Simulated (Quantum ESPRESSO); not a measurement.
Output of a Quantum ESPRESSO run (abridged):

```
     Message from routine setup:
     using ibrav=0 with symmetry is DISCOURAGED, use correct ibrav instead
     G-vector sticks info
     --------------------
     sticks:   dense  smooth     PW     G-vecs:    dense   smooth      PW
     Sum         871     433    127               104669    37015    6099

     bravais-lattice index     =            0
     lattice parameter (alat)  =       6.2969  a.u.
     unit-cell volume          =    1084.2797 (a.u.)^3
     number of atoms/cell      =            6
     number of atomic types    =            2
     number of electrons       =        62.00
     number of Kohn-Sham states=           37
     kinetic-energy cutoff     =      40.0000  Ry
     charge density cutoff     =     320.0000  Ry
     scf convergence threshold =      1.0E-10
     mixing beta               =       0.4000
     number of iterations used =            8  plain     mixing
     Exchange-correlation=  SLA  PZ   NOGX NOGC
                           (   1   1   0   0   0   0   0)

     crystal axes: (cart. coord. in units of alat)
               a(1) = (   1.000000   0.000000   0.000000 )
               a(2) = (  -0.500000   0.866025   0.000000 )
               a(3) = (   0.000000   0.000000   5.014468 )

     reciprocal axes: (cart. coord. in units 2 pi/alat)
               b(1) = (  1.000000  0.577350 -0.000000 )
               b(2) = (  0.000000  1.154701  0.000000 )
               b(3) = (  0.000000 -0.000000  0.199423 )

     ./y_lda_v1.4.uspp.F.UPF
     Pseudo is Ultrasoft + core correction, Zval = 11.0
     Using radial grid of  885 points,  6 beta functions with:
     Q(r) pseudized with  8 coefficients,  rinner =    1.200   1.200   1.200
                                                       1.200   1.200

     ./mg_lda_v1.4.uspp.F.UPF
     Pseudo is Ultrasoft, Zval = 10.0
     Using radial grid of  821 points,  7 beta functions with:
     Q(r) pseudized with  8 coefficients,  rinner =    1.200   1.200   1.200
                                                       1.200   1.200

     atomic species   valence    mass     pseudopotential
     Y                11.00    88.90580     Y ( 1.00)
     Mg               10.00    24.30500     Mg( 1.00)

     24 Sym. Ops., with inversion, found (12 have fractional translation)

   Cartesian axes

     site n.     atom                  positions (alat units)
         1        Y      tau(   1) = (  -0.0000000   0.5773503   1.2536170  )
         2        Y      tau(   2) = (   0.5000000   0.2886751   3.7608511  )
         3        Mg     tau(   3) = (   0.5000000   0.2886751   2.1115424  )
         4        Mg     tau(   4) = (  -0.0000000   0.5773503   2.9029257  )
         5        Mg     tau(   5) = (  -0.0000000   0.5773503   4.6187764  )
         6        Mg     tau(   6) = (   0.5000000   0.2886751   0.3956917  )

     number of k points=    20  Fermi-Dirac smearing, width (Ry)=  0.0073
                       cart. coord. in units 2pi/alat
        k(    1) = (   0.0000000   0.0000000   0.0000000), wk =   0.0156250
        k(    2) = (   0.0000000   0.0000000  -0.0997115), wk =   0.0156250
        k(    3) = (   0.0000000   0.1443376   0.0000000), wk =   0.0937500
   [... 17 lines left out ...]

     Dense  grid:   104669 G-vectors     FFT dimensions: (  36,  36, 180)

     Smooth grid:    37015 G-vectors     FFT dimensions: (  25,  25, 128)

     Initial potential from superposition of free atoms

     starting charge      60.7917, renormalised to      62.0000

     Self-consistent Calculation

     iteration #  1     ecut=    40.00 Ry     beta= 0.40
     Davidson diagonalization with overlap
     ethr =  1.00E-02,  avg # of iterations =  5.0

     Threshold (ethr) on eigenvalues was too large:
     Diagonalizing with lowered threshold

     Davidson diagonalization with overlap
     ethr =  7.62E-04,  avg # of iterations =  3.3

     total energy              =    -685.79748829 Ry
     estimated scf accuracy    <       0.50781088 Ry

     iteration #  2     ecut=    40.00 Ry     beta= 0.40
     Davidson diagonalization with overlap
     ethr =  8.19E-04,  avg # of iterations =  4.0

     total energy              =    -685.71481289 Ry
     estimated scf accuracy    <       1.36526249 Ry

     iteration #  3     ecut=    40.00 Ry     beta= 0.40
     Davidson diagonalization with overlap
     ethr =  8.19E-04,  avg # of iterations =  2.9

     total energy              =    -685.86223067 Ry
     estimated scf accuracy    <       0.12489478 Ry

   [... 9 blocks of this kind left out ...]

     iteration # 13     ecut=    40.00 Ry     beta= 0.40
     Davidson diagonalization with overlap
     ethr =  2.77E-13,  avg # of iterations =  3.4

     total energy              =    -685.87206247 Ry
     estimated scf accuracy    <          1.4E-10 Ry

     iteration # 14     ecut=    40.00 Ry     beta= 0.40
     Davidson diagonalization with overlap
     ethr =  2.25E-13,  avg # of iterations =  1.5

     End of self-consistent calculation

          k = 0.0000 0.0000 0.0000 (  4635 PWs)   bands (ev):

   -68.5661 -68.5661 -68.5650 -68.5650 -35.9964 -35.9964 -35.9964 -35.9964
   -35.9952 -35.9944 -35.9944 -35.9944 -35.9944 -35.9941 -35.9832 -35.9821
   -35.8205 -35.8204 -15.9168 -15.9168 -15.4350 -15.4350 -15.4350 -15.4350
     0.6300   0.9678   1.6971   2.9972   3.2022   4.7980   5.8695   6.4029
     8.7336   8.7336   8.7337   8.7337   9.2830

          k = 0.0000 0.0000-0.0997 (  4624 PWs)   bands (ev):

   -68.5661 -68.5661 -68.5650 -68.5650 -35.9964 -35.9964 -35.9964 -35.9964
   -35.9947 -35.9947 -35.9944 -35.9944 -35.9944 -35.9944 -35.9826 -35.9826
   -35.8205 -35.8205 -15.9168 -15.9168 -15.4350 -15.4350 -15.4350 -15.4350
     0.7586   0.7586   2.1781   2.1781   4.1385   4.1385   6.2089   6.2089
     8.7338   8.7338   8.7338   8.7338   9.5083

   [... 18 blocks of this kind left out ...]

     the Fermi energy is     6.5946 ev

!    total energy              =    -685.87206247 Ry
     estimated scf accuracy    <          2.4E-11 Ry
     smearing contrib. (-TS)   =      -0.01585274 Ry
     internal energy E=F+TS    =    -685.85620973 Ry

     The total energy is F=E-TS. E is the sum of the following terms:
     one-electron contribution =    -468.03392614 Ry
     hartree contribution      =     229.73891067 Ry
     xc contribution           =    -120.12196145 Ry
     ewald contribution        =    -327.43923280 Ry

     convergence has been achieved in  14 iterations

     Forces acting on atoms (cartesian axes, Ry/au):

     atom    1 type  1   force =    -0.00000000    0.00000000    0.00000000
     atom    2 type  1   force =     0.00000000   -0.00000000   -0.00000000
     atom    3 type  2   force =     0.00000000    0.00000000   -0.00079744
     atom    4 type  2   force =     0.00000000    0.00000000    0.00079744
     atom    5 type  2   force =     0.00000000    0.00000000   -0.00079744
     atom    6 type  2   force =    -0.00000000   -0.00000000    0.00079744

     Total force =     0.001595     Total SCF correction =     0.000014

          total   stress  (Ry/bohr**3)                   (kbar)     P=      -26.81
  -0.00013984  -0.00000000  -0.00000000          -20.57       -0.00       -0.00
  -0.00000000  -0.00013984   0.00000000           -0.00      -20.57        0.00
   0.00000000  -0.00000000  -0.00026707            0.00       -0.00      -39.29

   JOB DONE.
```

### Question
Write an input that gives this output.

### Answer
Other spellings and defaults could give the same log, and not every line can be read from it. The input that was run (DFT, LDA (PZ), plane waves, GBRV 1.5 ultrasoft (LDA) pseudopotentials):

```fortran
&CONTROL
   calculation = 'scf'
   prefix = 'run'
   outdir = './tmp/'
   pseudo_dir = './'
   tprnfor = .true.
   tstress = .true.
/
&SYSTEM
   ibrav = 0
   nat = 6
   ntyp = 2
   ecutwfc = 40
   ecutrho = 320
   occupations = 'smearing'
   smearing = 'fermi-dirac'
   degauss = 0.0073499
/
&ELECTRONS
   conv_thr = 1e-10
   mixing_beta = 0.4
/
ATOMIC_SPECIES
Y     88.9058  y_lda_v1.4.uspp.F.UPF
Mg    24.3050  mg_lda_v1.4.uspp.F.UPF
ATOMIC_POSITIONS {crystal}
Y     0.3333333333    0.6666666667    0.2500000000
Y     0.6666666667    0.3333333333    0.7500000000
Mg    0.6666666667    0.3333333333    0.4210900000
Mg    0.3333333333    0.6666666667    0.5789100000
Mg    0.3333333333    0.6666666667    0.9210900000
Mg    0.6666666667    0.3333333333    0.0789100000
K_POINTS {automatic}
8 8 2  0 0 0
CELL_PARAMETERS {angstrom}
   3.3321898902     0.0000000000     0.0000000000
  -1.6660949451     2.8857610951     0.0000000000
   0.0000000000     0.0000000000    16.7091600000
```

The starting cell comes from a database of computed structures (which also holds hypothetical and non-ambient phases and stackings), without a prior relaxation at this level.
